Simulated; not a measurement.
Consider the following.

End structure of silicon (100): free slab of 6 atomic planes, H on every dangling bond of both faces:

```xyz
16
Lattice="7.7357 0.0000 0.0000 0.0000 3.8679 0.0000 0.0000 0.0000 26.0000" Properties=species:S:1:pos:R:3 pbc="T T T"
Si     1.2183     0.0000     9.7181
Si     6.5174     0.0000     9.7181
Si     1.8567     1.9339    10.9308
Si     5.8790     1.9339    10.9308
Si     3.8679     1.9339    12.2738
Si     0.0000     1.9339    12.3586
Si     3.8679     0.0000    13.7262
Si     0.0000     0.0000    13.6414
Si     5.8790     0.0000    15.0692
Si     1.8567     0.0000    15.0692
Si     6.5174     1.9339    16.2819
Si     1.2183     1.9339    16.2819
H      1.7232     0.0000     8.3016
H      6.0125     0.0000     8.3016
H      6.0124     1.9339    17.6984
H      1.7233     1.9339    17.6984
```

Slab: 16 atoms, 9.7 Å thick at the start with caps and adatoms (thin: gaps and levels are the slab's own); k 2x4x1, smearing 0.025 eV, dipole-corrected; single point; on the structure that PBE left under its start's symmetry; no spin, no spin-orbit, no U.

Problem. Estimate the gap of the slab on its k-mesh that HSE06, at the PBE geometry returns for this input.

Solution. 1.84 eV

Problem. Predict the highest filled level below the top vacuum level from HSE06, at the PBE geometry.

Solution. 5.43 eV
